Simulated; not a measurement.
A dielectric-response calculation of KHgF3 (Cmmm, 5 atoms in the cell) with the program.

Computed with LDA (PW92), default PAW files made with PBE (plane waves).

```xyz
5
Lattice="3.1924 -3.1985 0.0000 3.1924 3.1985 0.0000 0.0000 0.0000 4.5108" Properties=species:S:1:pos:R:3 pbc="T T T"
K      0.0000     0.0000     2.2554
Hg     3.1924     0.0000     0.0000
F      1.5962     1.5992     0.0000
F      1.5962    -1.5992     0.0000
F      3.1924     0.0000     2.2554
```

Reference input (self-consistent single point, DFT, LDA (PW92), plane waves, default PAW files made with PBE): basis.ecutwfc = 420 eV; kpoints.mp_grid.grid = 6 6 6; hamiltonian.xc = lda; hamiltonian.pseudopotentials = {kind: paw} (the program's default PAW files); scf.occupations.method = fixed. This run's input differs from it in these lines:

Input:
```diff
@@ -13,3 +13,3 @@
 basis:
-  ecutwfc: 420.0 eV
+  ecutwfc: 250.0 eV
 kpoints:
@@ -21,6 +21,3 @@
   occupations: { method: fixed }
-output:
-  forces: true
-  eigenvalues: true
-  stress: true
+dielectric: {}
```

Output (repeated stretches shortened):

```
SCF iter   1: F=—  HF=-17391.109842 eV  |F-HF|=—  |Δ(HF+E_count)|=         —  Δρ=8.51e-2  dr2=2.52e0  ethr=1.77e-3  ⟨swp⟩=4.9  Hψ=11738  notcnv=0  defer=303
all-band conjugate gradients solve this SCF's bands
   [... lines left out ...]
SCF iter   7: F=—  HF=-17390.198734 eV  |F-HF|=—  |Δ(HF+E_count)|=   8.81e-6  Δρ=1.47e-5  dr2=1.79e-7  ethr=1.08e-8  ⟨swp⟩=2.0  Hψ=5416  notcnv=0  defer=112
SCF iter   8: F=—  HF=-17390.198740 eV  |F-HF|=—  |Δ(HF+E_count)|=   5.72e-6  Δρ=3.69e-6  dr2=1.39e-8  ethr=3.57e-10  ⟨swp⟩=2.0  Hψ=5030  notcnv=0  defer=112
SCF iter   9: F=—  HF=-17390.198740 eV  |F-HF|=—  |Δ(HF+E_count)|=   4.71e-9  Δρ=7.17e-7  dr2=3.93e-10  ethr=2.78e-11  ⟨swp⟩=2.1  Hψ=4462  notcnv=0  defer=112
SCF iter  10: F=-17390.198740 eV  HF=-17390.198740 eV  |F-HF|=0.00e0  |Δ(HF+E_count)|=  2.84e-10  Δρ=1.07e-7  dr2=8.53e-12  ethr=1.00e-12  ⟨swp⟩=7.1  Hψ=10047  notcnv=0
SCF 1 converged in 10 iterations: F = -17390.198740 eV  dr2 = 8.53e-12
DFPT response loops at Γ: preconditioner auto → none (the input reference at scf.mixing.eps_inf says where Resta's filter doesn't serve); β = 0.50 …
── the response to a field inside a basis, on 6×6×6 k-points: an SCF that follows is theirs, and a resumed run solves both again ──
Crystal: 5 atoms, lattice volume = 92.117 Å³
Bands: 26, of which v1, the nominal top of the filled ones, is band 25 counted from 1 (24 counted from 0)
k-points: 36 of 216
Initial density: handed on by an earlier stage of this run
Initial wavefunctions: pseudopotential atomic-orbital guess (no wavefunctions were taken with the density)
Eigensolver: Dense (36 Hₖ)
   [... lines left out ...]
Free energy (F): -17390.198740 eV
Fermi energy:    4.024176 eV
   [... lines left out ...]
         0.00000   -0.00000   -0.85450
    site 4:
        -0.85512   -0.00000   -0.00000
        -0.00000   -0.84614    0.00000
        -0.00000    0.00000   -2.14954
  Z* charge neutrality: 1.398e-1 e pre-enforcement
  solved inside a basis spanned on kpoints, on 6×6×6 k-points, its susceptibility summed on 10×10×10: ε∞ is read to err by 2.3e-2, Z* by 9.1e-2 e (field_mesh …
```

The run took 18 iterations over two self-consistent cycles, the first of which converged in 10.  The full log also holds: “WARN: iter 1: σ=0 fill of 25 bands saw a band overlap (occupied 4.9125 eV > unoccupied 4.6142 eV) — on an unconverged iterate often a transient of an (band_overlap_at_count)”.

Summary of the result:
| Item | Value |
|---|---|
| Free energy E − TS (on the zero of these files) | -17390.1987 eV |
| Top of the valence band (on the code's own zero) | 4.02 eV |
| Gap on the k-point mesh | 0.39 eV |
| ε∞ at this k-point mesh, which may be far from converged in small-gap cells (xx, yy, zz) | 3.05, 3.05, 3.05 |
| Born charges at this mesh (mean of the diagonal, e) | K 1.17, Hg 2.65, F -1.27, F -1.27, F -1.28 |

The starting cell comes from a database of computed structures (which also holds hypothetical and non-ambient phases and stackings), without a prior relaxation at this level. Its lattice was strained by up to half a per cent, which lowers the symmetry of the cubic perovskite to Cmmm. Spin-orbit coupling is off. The cutoff lies below the one recommended for these files, and the results aren't converged with it: the reference input at 420 eV gives a gap of 0.29 eV on the same mesh and a free energy of -17401.03 eV.

Cost on one core of a shared machine: roughly 3 min.
